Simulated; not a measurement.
Consider KCl in the rock salt structure (space group Fm-3m, No. 225; a = 6.381 Å). Axes: x, y, z lie along the cube axes.

Computed with PBE (plane waves to 420 eV, PAW, no spin-orbit coupling).

Strains are applied to the cell and any free atomic positions relax; under biaxial strain the out-of-plane vector relaxes too.

One change was made to it. Results:

The volume per atom grows by 0.12 Å³, from 32.48 Å³ to 32.60 Å³; the band gap decreases by 0.02 eV (5.05 eV → 5.03 eV); the gap character remains direct at Γ.

Which of these changes matches the shifts?
A. biaxial strain +0.34 %, plane normal [111], relaxed out of plane
B. isotropic strain −2.25 %
C. isotropic strain −4.84 %
D. uniaxial strain ε_zz = +0.99 %
E. isotropic strain +4.20 %

A, biaxial strain +0.34 %, plane normal [111], relaxed out of plane. For comparison, the volume per atom in the other runs: isotropic strain −4.84 % gives 27.99 Å³; isotropic strain +4.20 % gives 36.75 Å³; isotropic strain −2.25 % gives 30.34 Å³; uniaxial strain ε_zz = +0.99 % gives 32.80 Å³.

No phonon test of stability was made. Labels are those of the standard path for the cell's own space group.

The program is a code for electronic structure.
